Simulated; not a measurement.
A structure of TaS2 on TaS2 on TaS2 (TaS2 trigonal-prismatic (1H); facing atoms over hollows or bridges) off equilibrium:

```
CELL_PARAMETERS angstrom
      3.31285     0.00000     0.00000
     -1.65642     2.86901     0.00000
      0.00000     0.00000    33.62000
ATOMIC_POSITIONS crystal
  S  0.66667 0.33333 0.26770
  Ta 0.33333 0.66667 0.31440
  S  0.66667 0.33333 0.36109
  S  0.00000 0.00000 0.45330
  Ta 0.66667 0.33333 0.50000
  S  0.00000 0.00000 0.54670
  S  0.33333 0.66667 0.63891
  Ta 0.00000 0.00000 0.68560
  S  0.33333 0.66667 0.73230
```

Computed with PBE+D3(BJ) (plane waves to 420 eV, PAW). Scalar-relativistic, without spin–orbit coupling; the runs are not spin-polarised. Its k-point mesh 15×15×1, Fermi–Dirac width 0.05 eV. A dipole correction is on.

Q: What forces act on the atoms (eV/Å, in the order given)?

A: 
```
atom     Fx     Fy      Fz
----  -----  -----  ------
S1    0.000  0.000   0.032
Ta2   0.000  0.000   0.125
S3    0.000  0.000  -0.049
S4    0.000  0.000   0.020
Ta5   0.000  0.000   0.027
S6    0.000  0.000  -0.047
S7    0.000  0.000   0.042
Ta8   0.000  0.000  -0.097
S9    0.000  0.000  -0.053
```
